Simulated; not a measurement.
## A computed series for ZnSe: response to strain

Start from ZnSe in the zinc blende structure (space group F-43m, No. 216; a = 5.733 Å). Axes: x, y, z lie along the cube axes.

Strains are applied to the cell and any free atomic positions relax.

Calculations: PBE (PAW; 420 eV plane waves; no spin-orbit coupling).

```csv
uniaxial strain ε_zz (%),band gap (eV)
0,1.15
0.5,1.13
1,?
1.5,1.08
2,1.05
2.5,1.02
3,1.00
```

Task: Fit E_g = E₀ + Dε (ε in %) to the rows shown and predict the withheld row.

Result: Least squares on the printed values gives E₀ = 1.15 eV, D = -51.6 meV per % of strain (largest residual 0.00 eV); this predicts 1.10 eV, and the run gives 1.10 eV, in agreement.

Whether these cells are dynamically stable was not tested.
